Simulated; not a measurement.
How far PBE and PBEsol part for TiB2, Co on a B site

Base system: a 12-atom supercell of TiB$_{2}$ (space group P6/mmm, No. 191; a = 3.0320 Å, c = 3.2243 Å) at its relaxed geometry.

(Cell as relaxed with PBE.)

Levels (PAW): PBE (420 eV, without spin-orbit coupling); PBEsol (420 eV, no spin-orbit coupling).

Each level relaxes its own structure.

Modification: a neutral Co on a B site, atoms relaxed at fixed cell, starting from a slightly rattled geometry.

```csv
quantity,PBE,PBEsol
largest displacement of a host atom from its site in the perfect cell,0.11 Å,0.11 Å
pressure,23.4 GPa,23.7 GPa
```

PBE's pressure lies 0.3 GPa below PBEsol's; the two agree on the largest displacement of a host atom from its site in the perfect cell. Neither level is exact; PBEsol is the comparison here, not a measurement.

The magnetic state is the one reached from the starting moments; the real material's order can differ, and small cells can't hold many antiferromagnetic ones. In so small a cell the defect repeats every few ångströms: this is an ordered compound, not a dilute defect. A case with no gap was solved on a k-mesh chosen for an insulator, which is coarse for it. Seeded moments were not kept for Co on a B site. Spin-polarised in the final run: PBE Co on a B site and PBEsol Co on a B site; the other runs are not.
